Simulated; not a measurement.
## Fluorite HgF2

All values below come from PBE-D4 (plane waves, PAW).

Settings: plane-wave cutoff 520 eV, scalar-relativistic PAW data made under PBE.

Cell: relaxed at this level.

```yaml
equilibrium_volume_per_atom: 14.69 Å³/atom
lattice_constant_a: 5.607 Å
```

Spin–orbit coupling is not included; it can shift volumes and moduli of such heavy elements.

Computed values are for the static lattice.

Computing time: around 40 core-seconds (rough).

The program is a quantum-chemistry and plane-wave code.
